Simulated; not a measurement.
The reference is ZnTe in the zinc blende structure (space group F-43m, No. 216; a = 6.113 Å). Axes: x, y, z lie along the cube axes.

Perturbation: a pure shear with ε_xy = ε_yx = -0.0156, atoms relaxed at fixed cell.

Levels (PAW): r2SCAN (500 eV, no SOC); HSE06+SOC (420 eV, with spin-orbit coupling).

The geometry is relaxed with r2SCAN.

| Property | Value |
|---|---|
| r2SCAN valence-band top at Γ | 0.00, -0.11, -0.20 eV |
| r2SCAN band gap | 1.67 eV |

With HSE06+SOC at the same geometry, the valence-band top at Γ (three highest Kramers pairs, from the VBM) becomes 0.00, -0.13, -1.05 eV (r2SCAN: 0.00, -0.11, -0.20 eV); the band gap goes up by 0.18 eV (1.67 eV → 1.85 eV).

Single points use the geometry relaxed with r2SCAN. The spin-orbit shifts are approximate. Spin-orbit coupling, missing from the scalar runs, can matter with Te. The cells carry an imposed strain or load. Stability against distortions was not tested.
